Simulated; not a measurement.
Start from SiC (space group P6_3mc, No. 186; a = 3.094 Å, c = 10.129 Å). Axes: x lies along a and z along c of the hexagonal cell.

Method: PBE (plane waves to 420 eV, PAW, no spin-orbit coupling).

For the base:

- Valence-band top at Γ: 0.00, 0.00, -0.05 eV
- Band gap: 2.22 eV

The change: a pure shear with ε_xz = ε_zx = 0.0080, atoms relaxed at fixed cell.

Estimate the effect on the energy relative to the base.

The energy goes up by 1.3 meV/atom.

How does this affect the stress?

The stress (xx, yy, zz, yz, xz, xy; compression positive) is (-0.03, 0.01, 0.04, 0.00, -2.52, 0.00) GPa.

What does the calculation give for the valence-band top at Γ after the change?

The valence-band top at Γ (three highest levels, from the VBM) goes from 0.00, 0.00, -0.05 eV to 0.00, -0.04, -0.13 eV.

How does this affect the band gap?

The band gap falls by 0.05 eV to 2.17 eV.

The cells carry an imposed strain or load. Stability against distortions was not tested.

The program is a code for electronic structure.
